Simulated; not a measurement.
Partial pair distribution functions of a relaxed model of amorphous Si$_{30}$N$_{40}$Cu, broadened by 0.06 Å; density 3.17 g/cm³. All values below come from PBE, scalar-relativistic without spin-orbit coupling (plane waves to 420 eV, PAW). In the spin-polarised cell the level spacing at the Fermi energy can part levels of unlike spin.

The cell was made by melting and quenching with the CHGNet potential and then relaxed with DFT. N atoms were pushed apart under 1.9 Å during the dynamics, to hinder bonds among them. The hot cell started wider than the set density and was brought back towards it in steps. It is the lowest in DFT energy of 2 quenches. It is a model cell: composition and starting density were chosen by hand, and all elements were melted together. No dispersion term was used. Its density started from a set value of 3.04 and ended at 3.17 g/cm³. Cooling (nominally 450 K/ps over its main leg) ran many orders faster than in experiment, which tends to leave more defects and strain. One small periodic cell is one sample of the glass; other quenches scatter about these values. Volume and shape were free in the relaxation. On a 2×2×2 Γ-centred mesh force components of up to 0.15 eV/Å stay, since the relaxation ran on the zone centre alone.

| r (Å) | g Si-N | g Si-Cu | g Si-Si | g N-N |
|---|---|---|---|---|
| 1.45 | 0.00 | 0.00 | 0.00 | 0.00 |
| 1.55 | 0.23 | 0.00 | 0.00 | 0.00 |
| 1.65 | 4.00 | 0.00 | 0.00 | 0.00 |
| 1.75 | 9.63 | 0.00 | 0.00 | 0.00 |
| 1.85 | 4.60 | 0.00 | 0.00 | 0.00 |
| 1.95 | 0.93 | 0.00 | 0.00 | 0.00 |
| 2.05 | 0.22 | 0.00 | 0.00 | 0.00 |
| 2.15 | 0.01 | 0.21 | 0.00 | 0.00 |
| 2.25 | 0.02 | 2.19 | 0.01 | 0.00 |
| 2.35 | 0.06 | 1.44 | 0.13 | 0.11 |
| 2.45 | 0.06 | 0.16 | 0.42 | 0.56 |
| 2.55 | 0.04 | 1.49 | 0.54 | 1.00 |
| 2.65 | 0.09 | 1.38 | 0.40 | 2.28 |
| 2.75 | 0.23 | 0.89 | 1.59 | 3.53 |
| 2.85 | 0.40 | 1.55 | 2.95 | 3.45 |
| 2.95 | 0.54 | 1.14 | 3.01 | 2.76 |
| 3.05 | 0.66 | 4.07 | 2.55 | 2.28 |
| 3.15 | 0.71 | 2.77 | 2.64 | 1.30 |
| 3.25 | 0.91 | 0.71 | 1.91 | 0.72 |
| 3.35 | 1.28 | 0.02 | 1.21 | 0.48 |
| 3.45 | 1.22 | 0.29 | 0.46 | 0.47 |
| 3.55 | 1.08 | 2.02 | 0.32 | 0.51 |
| 3.65 | 1.10 | 1.28 | 0.16 | 0.46 |
| 3.75 | 1.27 | 1.06 | 0.50 | 0.26 |
| 3.85 | 1.08 | 0.98 | 0.48 | 0.24 |
| 3.95 | 1.10 | 0.63 | 0.58 | 0.53 |
| 4.05 | 1.21 | 0.84 | 0.72 | 0.54 |
| 4.15 | 1.61 | 0.24 | 0.65 | 0.61 |
| 4.25 | 1.83 | 0.83 | 0.36 | 0.53 |
| 4.35 | 1.60 | 1.13 | 0.72 | 0.68 |
| 4.45 | 1.25 | 0.19 | 0.93 | 0.94 |

Within 2.14 Å each Si has 4.00 N neighbours on average.
